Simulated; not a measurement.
```xyz
16
Lattice="4.2387 0.0000 0.0000 -2.1194 3.6709 0.0000 0.0000 0.0000 27.6726" Properties=species:S:1:pos:R:3 pbc="T T T"
Hg     0.0000     0.0000    -0.0035
S      0.0000     0.0000     2.5968
Hg     0.0000     2.4472     3.4536
S      0.0000     2.4472     6.0581
Hg     0.0000     0.0000     6.9138
S      0.0000     0.0000     9.5174
Hg     0.0000     2.4472    10.3730
S      0.0000     2.4472    12.9770
Hg     0.0000     0.0000    13.8328
S      0.0000     0.0000    16.4331
Hg     0.0000     4.8945    17.2900
S      0.0000     4.8945    19.8944
Hg     0.0000     0.0000    20.7501
S      0.0000     0.0000    23.3537
Hg     0.0000     4.8945    24.2094
S      0.0000     4.8945    26.8133
```

Level of theory: PBE (plane waves to 420 eV, PAW). Spin–orbit coupling is left out; with elements this heavy it can move edges by tenths of an eV. Its k-point mesh 12×12×2, Fermi–Dirac width 0.01 eV.

**Question.** This stack holds a planar fault. Which, and at what energy?

**Answer.** 2 × I1 fault in 2H of HgS (in a parent form that need not be the stable one), layers chhhchhh; about -5 mJ/m² each.
